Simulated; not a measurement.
The reference is KNbO3 in the cubic perovskite structure (space group Pm-3m, No. 221; a = 3.986 Å). Axes: x, y, z lie along the cube axes.

The values are results of Kohn–Sham DFT with the PBEsol functional, run with PAW and 420 eV plane waves, spin-orbit coupling left out, not measurements.

Strains are applied to the cell and any free atomic positions relax; under biaxial strain the out-of-plane vector relaxes too; under stress the whole cell relaxes.

One change was made to it. Results:

The energy goes up by 6.3 meV/atom; the band gap decreases by 0.08 eV, from 1.53 eV to 1.45 eV; the shortest interatomic distance rises by 0.0134 Å (1.993 Å → 2.007 Å).

Question: Which of these changes matches the shifts?
A) uniaxial stress, 2 GPa tension along x
B) tensor shear ε_xy = +0.79 %
C) strain tensor (xx, yy, zz, yz, xz, xy) = (+1.05, +0.67, +1.01, +0.12, +0.28, −0.67) %
D) biaxial strain +2.70 %, plane normal [001], relaxed out of plane
E) isotropic strain +1.92 %

Answer: C, strain tensor (xx, yy, zz, yz, xz, xy) = (+1.05, +0.67, +1.01, +0.12, +0.28, −0.67) %. For comparison, the energy relative to the base in the other runs: tensor shear ε_xy = +0.79 % gives +1.0 meV/atom; biaxial strain +2.70 %, plane normal [001], relaxed out of plane gives +25 meV/atom; uniaxial stress, 2 GPa tension along x gives +0.4 meV/atom; isotropic strain +1.92 % gives +23 meV/atom.

Stability under load was not tested beyond the relaxation. Many cubic perovskites are stable only at high temperature; tilts and polar distortions were not tested. This is not the structure that KNbO3 has at room temperature and ambient pressure.
